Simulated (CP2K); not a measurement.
## A self-consistent single point of LiF (Fm-3m, 2 atoms in the cell) with CP2K

Level of theory: CP2K 2026.2 with PBE, GPW, DZVP-MOLOPT-SR-GTH basis, GTH-PBE potentials (GTH_POTENTIALS).

The input file:

```
&GLOBAL
  PROJECT bulk
  RUN_TYPE ENERGY_FORCE
  PRINT_LEVEL LOW
&END GLOBAL
&FORCE_EVAL
  METHOD Quickstep
  STRESS_TENSOR ANALYTICAL
  &DFT
    BASIS_SET_FILE_NAME BASIS_MOLOPT
    POTENTIAL_FILE_NAME GTH_POTENTIALS
    &QS
      METHOD GPW
      EPS_DEFAULT 1E-10
    &END QS
    &MGRID
      CUTOFF 550
      REL_CUTOFF 50
      NGRIDS 5
    &END MGRID
    &SCF
      SCF_GUESS ATOMIC
      EPS_SCF 1E-7
      MAX_SCF 100
      ADDED_MOS 4
      &DIAGONALIZATION
        ALGORITHM STANDARD
      &END DIAGONALIZATION
      &MIXING
        METHOD BROYDEN_MIXING
        ALPHA 0.4
        NBUFFER 10
        BETA 1.5
      &END MIXING
    &END SCF
    &KPOINTS
      SCHEME MONKHORST-PACK 9 9 9
    &END KPOINTS
    &XC
      &XC_FUNCTIONAL PBE
      &END XC_FUNCTIONAL
    &END XC
    &PRINT
      &MO
        EIGENVALUES T
        OCCUPATION_NUMBERS T
        NDIGITS 8
        FILENAME mo
        &EACH
          QS_SCF 0
        &END EACH
        ADD_LAST NUMERIC
      &END MO
      &MULLIKEN OFF
      &END MULLIKEN
    &END PRINT
  &END DFT
  &SUBSYS
    &CELL
      ABC 2.85392700 2.85392651 2.85392630
      ALPHA_BETA_GAMMA 59.99999481 60.00000346 60.00000586
      PERIODIC XYZ
    &END CELL
    &COORD
      Li       0.00000000     0.00000000     0.00000000
      F        2.85392650     1.64771550     1.16511050
    &END COORD
    &KIND Li
      BASIS_SET DZVP-MOLOPT-SR-GTH-q3
      POTENTIAL GTH-PBE-q3
    &END KIND
    &KIND F
      BASIS_SET DZVP-MOLOPT-SR-GTH-q7
      POTENTIAL GTH-PBE-q7
    &END KIND
  &END SUBSYS
  &PRINT
    &FORCES ON
    &END FORCES
    &STRESS_TENSOR ON
    &END STRESS_TENSOR
  &END PRINT
&END FORCE_EVAL
```

Log, with long lists cut:

```
 GLOBAL| Method name                                                        CP2K
 GLOBAL| Project name                                                       bulk
 GLOBAL| Run type                                                   ENERGY_FORCE

 TOTAL NUMBERS AND MAXIMUM NUMBERS

  Total number of            - Atomic kinds:                                   2
                             - Atoms:                                          2
                             - Shell sets:                                     2
                             - Shells:                                         9
                             - Primitive Cartesian functions:                 10
                             - Cartesian basis functions:                     20
                             - Spherical basis functions:                     19

  Maximum angular momentum of- Orbital basis functions:                        2
                             - Local part of the GTH pseudopotential:          6
                             - Non-local part of the GTH pseudopotential:      0

 SCF PARAMETERS         Density guess:                                    ATOMIC
                        max_scf:                                             100
                        max_diis:                                              4
                        eps_scf:                                        1.00E-07
                        eps_diis:                                       1.00E-01
                        eps_eigval:                                     1.00E-05
                        level_shift [a.u.]:                             0.000000
                        added MOs                                         4    0
                        Mixing method:                            BROYDEN_MIXING
                                                charge density mixing in g-space
                        No outer SCF

 Extrapolation method: initial_guess

 Number of electrons:                                                         10
 Number of occupied orbitals:                                                  5
 Number of molecular orbitals:                                                 9

 Number of orbital functions:                                                 19
 Number of independent orbital functions:                                     19

 SCF WAVEFUNCTION OPTIMIZATION

  Step     Update method      Time    Convergence         Total energy    Change
     1 NoMix/Diag. 0.40E+00      -     0.71077923       -31.9265427858 -3.19E+01
     2 Broy./Diag. 0.40E+00      -     0.05563842       -30.5828590924  1.34E+00
     3 Broy./Diag. 0.40E+00      -     0.03687572       -31.5090261851 -9.26E-01
     4 Broy./Diag. 0.40E+00      -     0.04312255       -31.8175945447 -3.09E-01
     5 Broy./Diag. 0.40E+00      -     0.00738507       -31.8093329531  8.26E-03
     6 Broy./Diag. 0.40E+00      -     0.00678431       -31.8545766192 -4.52E-02
     7 Broy./Diag. 0.40E+00      -     0.00130476       -31.8511370298  3.44E-03
   [... 3 lines left out ...]
    11 Broy./Diag. 0.40E+00      -     0.00000109       -31.8508501927 -5.28E-05
    12 Broy./Diag. 0.40E+00      -     0.00000028       -31.8508501952 -2.49E-09
    13 Broy./Diag. 0.40E+00      -     0.00000046       -31.8508511026 -9.07E-07
    14 Broy./Diag. 0.40E+00      -     0.00000017       -31.8508511381 -3.55E-08
    15 Broy./Diag. 0.40E+00      -     0.00000001       -31.8508511397 -1.56E-09

  *** SCF run converged in    15 steps ***

  Electronic density on regular grids:         -9.9999999980        0.0000000020
  Core density on regular grids:                9.9999999994       -0.0000000006
  Total charge density on r-space grids:        0.0000000013
  Total charge density g-space grids:           0.0000000013

  Overlap energy of the core charge distribution:               0.00000000000000
  Self energy of the core charge distribution:                -70.65956553727510
  Core Hamiltonian energy:                                     18.61237515748949
  Hartree energy:                                              26.80782231951696
  Exchange-correlation energy:                                 -6.61148307944029

  Total energy:                                               -31.85085113970894

 ENERGY| Total FORCE_EVAL ( QS ) energy [hartree]            -31.850851141224723

 FORCES| Atomic forces [hartree/bohr]
 FORCES|   Atom     x               y               z               |f|
 FORCES|      1 -5.10607598E-11 -8.44366013E-11 -2.24732909E-11   1.01201727E-10
 FORCES|      2 -1.46339549E-10 -2.38923537E-10 -6.43209154E-11   2.87466346E-10
 FORCES| Sum    -1.97400308E-10 -3.23360139E-10 -8.67942062E-11
 FORCES| Total atomic force                                       3.88666818E-10

 STRESS| Analytical stress tensor [bar]
 STRESS|                        x                   y                   z
 STRESS|      x        2.43160321874E+04   1.64528334876E+02   1.16339245748E+02
 STRESS|      y        1.64528334876E+02   2.41259375849E+04   6.65972025326E+01
 STRESS|      z        1.16339245748E+02   6.65972025326E+01   2.40789864771E+04
 STRESS| 1/3 Trace                                             2.41736520831E+04
```

The run converged in 15 iterations.

The starting cell comes from a database of computed structures (which also holds hypothetical and non-ambient phases and stackings), without a prior relaxation at this level. Its lattice was rescaled by a random factor within 2.5 % of one. Values carry the incompleteness of an atom-centred basis.

Cost on one core of a shared machine: roughly 60 s.
